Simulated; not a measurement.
**tetragonal ZrO2 (1 0 1) on zinc-blende GaAs (1 1 1) (film strained to the substrate, faces as cut)**

A periodic stack without vacuum, tetragonal ZrO2 (1 0 1) on zinc-blende GaAs (1 1 1) (film strained to the substrate, faces as cut): substrate slab As12Ga12, film Zr16O28, surface cells [[1, 1], [-2, 1]] and [[1, 1], [-2, 0]], film strained by -4.8 and -2.8 %, faces As/Ga and O/O as cut (like faces can put a slab off its formula).

The start was prepared with a machine-learned potential, and the result is one local minimum, with the in-plane cell held and forces under 0.04 eV/Å; the film can end far from its bulk form.

Computed with PBE (plane waves to 420 eV, PAW). Scalar-relativistic, without spin–orbit coupling; PBE gaps are too small against experiment. Its k-point mesh 4×4×1, Fermi–Dirac width 0.05 eV.

- interface area: 42.9 Å²
- period: 27.00 Å
- gaps between the outermost planes at the two interfaces: 1.60 and 1.51 Å
- As–Zr contacts across the interfaces within 1.22 times the sum of covalent radii: 9, mean 2.94 Å
- Ga–Zr contacts across the interfaces within 1.22 times the sum of covalent radii: 6, mean 2.90 Å
- two interfaces: unlike, so that offsets are their mean
- spin-polarised check at this geometry: falls back to no moment

```
CELL_PARAMETERS angstrom
      7.03586     0.00246    -0.12431
     -3.51675     6.09033     0.24903
      0.40044     1.33165    27.05419
ATOMIC_POSITIONS crystal
  As 0.87780 0.68220 0.03820
  As 0.82060 0.15442 0.03366
  As 0.48621 0.47373 0.04920
  As 0.38810 0.73357 0.15523
  As 0.05480 0.05417 0.16001
  As 0.72501 0.38219 0.16505
  As 0.69777 0.68281 0.28443
  As 0.37303 0.01135 0.28320
  As 0.04526 0.35069 0.28208
  As 0.02162 0.63911 0.40490
  As 0.70002 0.98845 0.41517
  As 0.35942 0.30565 0.40304
  Ga 0.73980 0.07904 0.12447
  Ga 0.40222 0.40067 0.13741
  Ga 0.03896 0.72422 0.12715
  Ga 0.04056 0.02043 0.25263
  Ga 0.71325 0.35901 0.25619
  Ga 0.37707 0.69913 0.24828
  Ga 0.36888 0.98461 0.37478
  Ga 0.02677 0.31317 0.37359
  Ga 0.70383 0.67149 0.37793
  Ga 0.83639 0.08477 0.50395
  Ga 0.17650 0.05652 0.47658
  Ga 0.96354 0.60214 0.49568
  Zr 0.52555 0.87443 0.59469
  Zr 0.52700 0.37713 0.59577
  Zr 0.06056 0.89534 0.57289
  Zr 0.06750 0.39945 0.57527
  O  0.42734 0.08730 0.56403
  O  0.41793 0.57833 0.56306
  O  0.16824 0.69450 0.60570
  O  0.16665 0.18929 0.60546
  Zr 0.22160 0.68846 0.72057
  Zr 0.22023 0.18763 0.72100
  Zr 0.74490 0.70674 0.69776
  Zr 0.74630 0.20693 0.69774
  O  0.10781 0.88957 0.69106
  O  0.10990 0.39076 0.69074
  O  0.76969 0.24579 0.61966
  O  0.76358 0.73345 0.61905
  O  0.85634 0.50396 0.72713
  O  0.85740 0.00485 0.72740
  O  0.51462 0.84869 0.67083
  O  0.50921 0.34712 0.67099
  Zr 0.91183 0.49793 0.84729
  Zr 0.91116 0.99898 0.84759
  Zr 0.43645 0.51706 0.82460
  Zr 0.43779 0.01844 0.82325
  O  0.80073 0.70136 0.81721
  O  0.80260 0.20245 0.81621
  O  0.45926 0.05057 0.74651
  O  0.46093 0.55101 0.74727
  O  0.54963 0.31461 0.85264
  O  0.54899 0.81746 0.85235
  O  0.19779 0.65484 0.79638
  O  0.19835 0.15685 0.79676
  Zr 0.59827 0.30744 0.97244
  Zr 0.59795 0.80667 0.97324
  Zr 0.14446 0.33679 0.95063
  Zr 0.13613 0.83220 0.94753
  O  0.50268 0.51999 0.93644
  O  0.49929 0.01563 0.93965
  O  0.14923 0.86081 0.87154
  O  0.14588 0.35837 0.87328
  O  0.24613 0.12604 0.97681
  O  0.24657 0.63391 0.97766
  O  0.89285 0.47148 0.92464
  O  0.89024 0.96281 0.92487
```
